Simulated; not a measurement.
The density of states at the Fermi level in a series of structures.

Cell A: Li(BC)2 (P-3m1), 5 atoms in the cell; this is a structure built by hand that this text hasn't matched to a measured one, k-point mesh 18×18×6 on the run's own vectors.
```yaml
crystal:
  lattice:
    - [2.70375, 0.00000, 0.00000]
    - [-1.35187, 2.34151, 0.00000]
    - [0.00000, 0.00000, 6.33240]
  atoms:
    - { symbol: Li, position: [0.00000, 0.00000, 0.00000] }
    - { symbol: B, position: [0.33333, 0.66667, 0.27645] }
    - { symbol: B, position: [0.66667, 0.33333, 0.72355] }
    - { symbol: C, position: [0.33333, 0.66667, 0.73363] }
    - { symbol: C, position: [0.66667, 0.33333, 0.26637] }
```

Cell B: Li(BC)2 (Pmma), 10 atoms in the cell; this is a structure built by hand that this text hasn't matched to a measured one, k-point mesh 12×8×6 on the run's own vectors.
```
CELL_PARAMETERS angstrom
      0.00000     2.70029     0.00000
      0.00000     0.00000     4.65792
      6.93262     0.00000     0.00000
ATOMIC_POSITIONS crystal
  Li 0.00000 0.00000 0.00000
  Li 0.00000 0.00000 0.50000
  B  0.50000 0.83010 0.75000
  B  0.00000 0.66240 0.25000
  C  0.50000 0.83325 0.25000
  C  0.00000 0.66858 0.75000
  B  0.00000 0.33760 0.75000
  B  0.50000 0.16990 0.25000
  C  0.00000 0.33142 0.25000
  C  0.50000 0.16675 0.75000
```

All numbers come from an electronic-structure code, plane waves with PAW, the program's default PAW set, cutoff 420 eV. The structures are at rest with PBE+D3(BJ); other levels are single points on them. Neutral cells; Fermi-Dirac smearing of at most 0.05 eV in the solids, energies taken to zero width. The lattices are those relaxed with PBE+D3(BJ), so at other levels the solids can be strained. The structures are the rest points that the relaxations reached, not proven lowest. A dispersion term ran beside these levels; it doesn't touch the electrons. Both spins, broadened by a Gaussian of 0.2 eV on the run's mesh.

Q: What does PBE give for the density of states at the Fermi level of each cell (states/eV per atom)?

A: 
| cell | PBE |
|---|---|
| A | 0.24 |
| B | 0.25 |

With PBE the two values are close, and their order isn't settled: it reverses with a Gaussian of 0.1 eV.
